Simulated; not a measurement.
**1T (CdI2-type) MgBr₂**

Computed with r²SCAN+rVV10 (plane waves, PAW).

Cell: relaxed at this level.

```yaml
interlayer_binding_energy: 11.6 meV/Å²
layer_repeat_distance: 6.261 Å
gap_between_the_layers: 3.262 Å
```

The computed numbers hold no vibrational or temperature effects.

It cost about 3 core-minutes (a rough figure) of CPU time.
